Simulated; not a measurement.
Functionals compared on a constructed model of the (111) surface of fcc Ni, ferromagnetic, a pseudomorphic layer of V in the host's stacking (bottom of the slab: a bare face, its two planes held), in the program (plane waves, PAW). The structure was relaxed with PBE; the other rows are single points on it. Cutoff 420 eV.

Set-up: 7 atoms, 12.7 Å thick at the start; mesh 17x17x1; 0.1 eV smearing; dipole correction on; 2 atoms held, the rest relaxed; start symmetry kept, larger cells not searched; spin-polarised, ending with about 3.3 μB a cell; orders that need a larger cell were not tried, no spin-orbit, no U. It is one candidate, not shown to be the stable structure of the face. These notes are the PBE run's.

```
functional  work function of the top face (eV)  magnetic moment of the cell (μB)  rough cost of the single point
----------  ----------------------------------  --------------------------------  ------------------------------
PBE                                       5.38                              3.31                               –
RPBE                                         ?                              3.35   very roughly 2.6 core-minutes
```

### Question
Some entries are withheld; supply them.

### Answer

- RPBE, work function of the top face (eV): 5.24

The program is a quantum-chemistry and plane-wave code.
